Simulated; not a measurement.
# TlBiS2 (space group R-3m, No. 166)

```xyz
4
Lattice="2.0786 1.2001 7.4447 -2.0786 1.2001 7.4447 0.0000 -2.4002 7.4447" Properties=species:S:1:pos:R:3 pbc="T T T"
Tl     0.0000     0.0000    11.1671
Bi     0.0000     0.0000     0.0000
S      0.0000     0.0000     5.8776
S      0.0000     0.0000    16.4566
```

All numbers come from PBE (PAW, no spin-orbit coupling). k-mesh 9×9×9 (Γ-centred); smearing 0.05 eV (Fermi–Dirac).

| Quantity | Result |
|---|---|
| Volume per atom | 27.86 Å³ |
| Density | 7.12 g/cm³ |
| Band gap | 0.50 eV, direct at Γ |
| Electron mass | 0.21 mₑ along c, 0.15 mₑ across |
| Hole mass | 0.25 mₑ along c, 0.23 mₑ across |
| Total energy | -6411.633 eV/atom (σ→0; compares only within this code and set-up) |

With Bi and Tl present, leaving out spin-orbit coupling can change the band edges. Masses are band curvatures over ±0.01 Å⁻¹ around the edge. Stability against distortions was not tested.
